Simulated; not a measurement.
Base system: MgSe in the rock salt structure (space group Fm-3m, No. 225).

```
MgSe
1.0
    0.00000     2.72489     2.72489
    2.72489     0.00000     2.72489
    2.72489     2.72489     0.00000
Se Mg
1 1
Direct
  0.00000   0.00000   0.00000
  0.50000   0.50000   0.50000
```

Levels (PAW): PBEsol (420 eV, scalar-relativistic without spin-orbit coupling); HSE06 (420 eV, no SOC).

Its gap is 1.78 eV with PBEsol and 2.68 eV with HSE06.

Perturbation: cell and atoms relaxed at a pressure of 60 GPa.

With PBEsol the gap becomes 2.15 eV.

Q: If the HSE06 correction stayed the same, what would the HSE06 gap be, and what does the HSE06 run give?

A: A rigid correction of +0.90 eV gives 3.05 eV. The HSE06 run gives 3.03 eV, so the two effects roughly add.

Single points use the geometry relaxed with PBEsol. HSE06 gaps are upper bounds (no full band path). Load acts through the strain it causes; cell and atoms are relaxed under it. No phonon test of stability was made. No other phases were tried under pressure.
